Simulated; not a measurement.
# Short convergence ladders for TaNi3 (Fmmm, 4 atoms in the cell)

```yaml
crystal:
  lattice:
    - [0.00000, 2.55880, 3.71566]
    - [2.55403, 0.00000, 3.71566]
    - [2.55403, 2.55880, 0.00000]
  atoms:
    - { symbol: Ta, position: [0.00000, 0.00000, 0.00000] }
    - { symbol: Ni, position: [0.50000, 0.50000, 0.50000] }
    - { symbol: Ni, position: [0.25000, 0.25000, 0.25000] }
    - { symbol: Ni, position: [0.75000, 0.75000, 0.75000] }
```

Base method: LDA (PW92), default PAW files made with PBE (plane waves).

Base settings: basis.ecutwfc = 420 eV; kpoints.mp_grid.grid = 10 10 10; hamiltonian.xc = lda; hamiltonian.pseudopotentials = {kind: paw} (the program's default PAW files); scf.occupations.method = fermi_dirac; scf.occupations.width = 0.1 eV.

Core times come from one kind of shared machine, to one figure; runs under 30 s give none.

**Zone-centre phonons against the cutoff**

In this ladder: phonons.method = dfpt.

The mesh stays at the base's, so the ladder's end is converged at best in this setting alone.

Frequencies are those of the unrelaxed cell, without the LO-TO term of polar crystals.

Only quantities that move along the ladder and can be compared are tabulated.

```csv
basis.ecutwfc,highest zone-centre frequency (cm⁻¹),lowest optical frequency (cm⁻¹),core time / last (rough)
210 eV,93.1,-23.2,0.5
250 eV,201.8,135.5,0.5
295 eV,246.2,157.8,0.6
420 eV,233.8,153.8,0.8
505 eV,233.7,153.8,1
```

Coarsest basis.ecutwfc that holds the lowest optical frequency within 1 cm⁻¹ of the last step, with all finer ones: 420 eV; the step before is off by 4.1 cm⁻¹.

Coarsest basis.ecutwfc that holds the highest zone-centre frequency within 10 cm⁻¹ of the last step, with all finer ones: 420 eV; the step before is off by 12 cm⁻¹.

**The force threshold of a relaxation**

On TaNi3 (Fmm2, 4 atoms in the cell): one atom moved by 0.15 angstrom.

In this ladder: relax = atoms.

The mesh stays at the base's, so the ladder's end is converged at best in this setting alone.

Only quantities that move along the ladder and can be compared are tabulated.

| relax.f_tol | largest force left (eV/Å) | relaxation steps | core time / last (rough) |
|---|---|---|---|
| 0.2 eV/Å | 0.0115 | 3 | 0.6 |
| 0.05 eV/Å | 0.0116 | 4 | 0.7 |
| 0.02 eV/Å | 0.0115 | 4 | 0.7 |
| 0.001 eV/Å | 0.0000 | 6 | 1 |

The threshold is an upper bound on the force left: the three loosest settings all stop at about 0.012 eV/Å, and only 0.001 eV/Å forces further steps that bring it to nearly zero.

On the base run: the starting cell comes from a database of computed structures (which also holds hypothetical and non-ambient phases and stackings), without a prior relaxation at this level. Its lattice was rescaled by up to half a per cent. Spin polarisation is off. In the base run, with a pressure of about -11 GPa the cell is away from its equilibrium volume at this level.

Keys are those of the program.
